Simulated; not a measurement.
Ba: response to strain

Start from Ba in the bcc (W type) structure (space group Im-3m, No. 229; a = 5.024 Å; relaxed with 0.1 eV smearing). Axes: x, y, z lie along the cube axes.

Strains are applied to the cell and any free atomic positions relax.

Calculations: PBE (PAW; 420 eV plane waves; no SOC).

Notes on the quantities. pressure: mean of the normal stresses, compression positive; energy relative to the base: free energy F.

```
variant                         volume per atom  pressure  energy relative to the base
------------------------------  ---------------  --------  ---------------------------
base                                   63.41 Å³   0.0 GPa                   0 meV/atom
uniaxial strain ε_zz = −2.50 %         61.82 Å³   0.2 GPa                +1.5 meV/atom
uniaxial strain ε_zz = −2.00 %         62.14 Å³   0.2 GPa                +1.0 meV/atom
uniaxial strain ε_zz = −1.50 %         62.46 Å³   0.1 GPa                +0.5 meV/atom
uniaxial strain ε_zz = −1.00 %         62.78 Å³   0.1 GPa                +0.2 meV/atom
uniaxial strain ε_zz = −0.50 %         63.09 Å³   0.0 GPa                +0.1 meV/atom
uniaxial strain ε_zz = +1.50 %         64.36 Å³  -0.1 GPa                +0.5 meV/atom
uniaxial strain ε_zz = +2.00 %         64.68 Å³  -0.2 GPa                +0.9 meV/atom
uniaxial strain ε_zz = +2.50 %         64.99 Å³  -0.2 GPa                +1.3 meV/atom
uniaxial strain ε_zz = +3.00 %         65.31 Å³  -0.2 GPa                +1.9 meV/atom
```

Stability against distortions was not tested.
